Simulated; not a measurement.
Consider Sb in the A7 type structure (space group R-3m, No. 166; a = 4.2685 Å, c = 10.7177 Å (hexagonal axes)).

The values are results of PBEsol-D3(BJ), PAW, 420 eV (no spin-orbit coupling), not measurements.

One change was made to it. Results:

| quantity | base | after |
|---|---|---|
| lattice parameter a | 4.268 Å | 4.310 Å |
| c/a ratio | 2.511 | 2.549 |

Which change produced these results?
A) pressure −1 GPa
B) pressure −2 GPa
C) pressure 15 GPa
D) pressure 30 GPa

B, pressure −2 GPa. For comparison, the lattice parameter a in the other runs: pressure −1 GPa gives 4.289 Å; pressure 30 GPa gives 3.941 Å; pressure 15 GPa gives 4.064 Å.

At 15 GPa and 30 GPa the atomic layers are evenly spaced, so the A7 structure's alternation of short and long bonds is gone. Load acts through the strain it causes; cell and atoms are relaxed under it. Stability against distortions was not tested. Competing high-pressure phases were not computed. Along this pressure series the structure jumps between pressure 3 GPa and pressure 7 GPa; cells beyond that are another form of it.
